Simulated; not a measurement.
SiC (F-43m), the program with r2SCAN with spin-orbit coupling, rigid bands. Band gap 1.71 eV, N_c = 1.45e19 cm⁻³ and N_v = 1.31e20 cm⁻³ at 300 K, conductivity masses of 0.296 mₑ (electrons) and 0.679 mₑ (holes). Take k_BT = 0.02585 eV.

Task: Find the intrinsic carrier density and the intrinsic Fermi level.

Result: n_i = √(N_c N_v) exp(−E_g/2k_BT) = 4.36e19 × exp(−33.07) = 1.9e5 cm⁻³. The level lies (k_BT/2) ln(N_v/N_c) = 28 meV from mid-gap (positive towards the conduction band). Each 0.1 eV added to the gap lowers n_i by a factor of 6.9.

Task: What thermal injection velocity √(2k_BT/πm) limits a ballistic channel?

Result: 9.89e6 cm/s for electrons and 6.53e6 cm/s for holes, a ratio of √(m_h/m_e) = 1.51, for dilute carriers.

Task: A film of it is 3 nm thick. Estimate the confinement energies in an infinite well.

Result: ħ²π²/(2m t²) = 0.376 eV·nm²/(m/mₑ × t²) gives 141 meV for electrons and 61.5 meV for holes, so the gap would widen to about 1.91 eV. Finite barriers and nonparabolic bands lower this, and with several valleys or bands the heaviest mass along the normal sets the lowest level, not this average.

Rigid bands with the computed gap; masses take one relaxation time for all states.
